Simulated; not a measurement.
A computed series for GaN: response to strain

Start from GaN in the zinc blende structure (space group F-43m, No. 216; a = 4.5488 Å). Axes: x, y, z lie along the cube axes.

Strains are applied to the cell and any free atomic positions relax; under biaxial strain the out-of-plane vector relaxes too; under stress the whole cell relaxes.

The values are results of PBE (PAW, without spin-orbit coupling), earlier PAW set, not measurements.

Notes on the quantities. energy relative to the base: free energy F.

| variant | energy relative to the base | volume per atom | band gap |
|---|---|---|---|
| base | 0 meV/atom | 11.77 Å³ | 1.54 eV |
| biaxial strain −1.01 %, plane normal [111], relaxed out of plane | +3.2 meV/atom | 11.58 Å³ | 1.61 eV |
| isotropic strain −2.90 % | +53 meV/atom | 10.77 Å³ | 2.11 eV |
| isotropic strain −2.10 % | +27 meV/atom | 11.04 Å³ | 1.95 eV |
| uniaxial strain ε_xx = −5.93 % | +34 meV/atom | 11.07 Å³ | [?] |
| uniaxial strain ε_yy = −4.17 % | +17 meV/atom | 11.27 Å³ | 1.69 eV |
| uniaxial strain ε_yy = −2.52 % | +6.0 meV/atom | 11.47 Å³ | [?] |
| uniaxial strain ε_zz = −1.02 % | [?] | 11.65 Å³ | 1.58 eV |
| uniaxial stress, 0.5 GPa tension along x | +0.1 meV/atom | 11.78 Å³ | 1.53 eV |
| uniaxial stress, 1 GPa tension along z | +0.2 meV/atom | 11.79 Å³ | 1.52 eV |

### Question
What belongs in the blanks?

### Answer

- uniaxial strain ε_xx = −5.93 %, band gap: 1.75 eV
- uniaxial strain ε_yy = −2.52 %, band gap: 1.63 eV
- uniaxial strain ε_zz = −1.02 %, energy relative to the base: +1.0 meV/atom

Beyond what the load breaks, stability against distortions was not tested. This is not the structure that GaN has at room temperature and ambient pressure.
